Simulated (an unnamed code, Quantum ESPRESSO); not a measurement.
An unnamed-code input for a self-consistent single point of AlSn (P-6m2, 2 atoms in the cell) (DFT, LDA (PW92), plane waves, PAW files made with PBE):

Unnamed-code input:
```yaml
# AlSn
crystal:
  lattice:
    - [4.19811000, 0.00000000, 0.00000000]
    - [-2.09905500, 3.63567000, 0.00000000]
    - [0.00000000, 0.00000000, 3.30685000]
  atoms:
    - { symbol: Al, position: [0.00000000, 0.00000000, 0.00000000] }
    - { symbol: Sn, position: [0.33333300, 0.66666700, 0.50000000] }
kpoints:
  mp_grid:
    grid: [7, 7, 8]
hamiltonian:
  xc: lda
  pseudopotentials:
    paw: { folder: ./paw }
    kind: paw
scf:
  occupations:
    method: gaussian
    width: 0.1
output:
  forces: true
  eigenvalues: true
  stress: true
```

**Question.** Translate this input to Quantum ESPRESSO.

**Answer.** This is the input that was run; spellings and numerical settings could be chosen otherwise.

```fortran
&CONTROL
 calculation = 'scf',
 prefix = 'pwscf',
 outdir = './work',
 pseudo_dir = './',
 verbosity = 'high',
 tprnfor = .true.,
 tstress = .true.,
/
&SYSTEM
 ibrav = 4,
 celldm(1) = 7.93327824,
 celldm(3) = 0.7876996930,
 nat = 2,
 ntyp = 2,
 ecutwfc = 40,
 ecutrho = 200,
 occupations = 'smearing',
 smearing = 'gauss',
 degauss = 0.0073499,
/
&ELECTRONS
 conv_thr = 1.0d-9,
 mixing_beta = 0.7,
/
ATOMIC_SPECIES
Al    26.9815  al_lda_v1.uspp.F.UPF
Sn   118.7100  sn_lda_v1.4.uspp.F.UPF
ATOMIC_POSITIONS {crystal}
Al    0.00000000    0.00000000    0.00000000
Sn    0.33333333    0.66666667    0.50000000
K_POINTS {automatic}
7 7 8  0 0 0
```

Basis settings and potentials, where a program has them, do not carry over. This input uses DFT, LDA (PZ), plane waves, GBRV 1.5 ultrasoft (LDA) pseudopotentials. LDA parametrisations can differ slightly between programs. Both were run: pressure -3.04 GPa in the unnamed code and -3.11 in Quantum ESPRESSO. The unnamed code's pressure is the one without its finite-basis correction.

On Quantum ESPRESSO: the starting cell comes from a database of computed structures (which also holds hypothetical and non-ambient phases and stackings), without a prior relaxation at this level. With a pressure of about -3 GPa the cell is away from its equilibrium volume at this level.

On the unnamed code: the starting cell comes from a database of computed structures (which also holds hypothetical and non-ambient phases and stackings), without a prior relaxation at this level. With a pressure of about -3 GPa the cell is away from its equilibrium volume at this level.
